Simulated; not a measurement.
# Effect of tensor shear ε_xz = +0.33 % on WS2

The parent structure is WS$_{2}$ (space group P6_3/mmc, No. 194; a = 3.1541 Å, c = 12.1408 Å; layered, stacked along the Cartesian z axis). Axes: x lies along a and z along c of the hexagonal cell.

Now apply this change: a pure shear with ε_xz = ε_zx = 0.0033, atoms relaxed at fixed cell.

Method: plane-wave PAW DFT at the PBE-D3(BJ) level (unnamed code 420 eV), scalar-relativistic without spin-orbit coupling. Settings: 12×12×3 k-points, 0.05 eV Fermi–Dirac smearing.

The volume per atom remains 17.43 Å³ and the space group goes from P6_3/mmc (No. 194) to C2/c (No. 15). The shortest interatomic distance stays 2.407 Å and the energy stays essentially unchanged. The pressure (mean of the normal stresses, compression positive) stays 0.00 GPa and the band gap hardly moves (0.88 eV against 0.89 eV). The gap character amounts to indirect, Γ → k = (0.167, 0.167, 0) in the run's primitive reciprocal basis and the smallest direct gap remains 1.83 eV. The electron mass amounts to 0.45 mₑ along z, 0.54 mₑ across (off the special points) and the valence-band top at Γ (three highest levels, from the VBM) is still 0.00, -1.30, -1.42 eV. The stress (xx, yy, zz, yz, xz, xy; compression positive) comes out as (0.00, 0.00, 0.00, 0.00, -0.14, 0.00) GPa.

Spin-orbit coupling, missing from the scalar runs, can matter with W. The cells carry an imposed strain or load. Effective masses come from finite differences of ±0.01 Å⁻¹. Stability against distortions was not tested. Labels are those of the standard path for the cell's own space group.
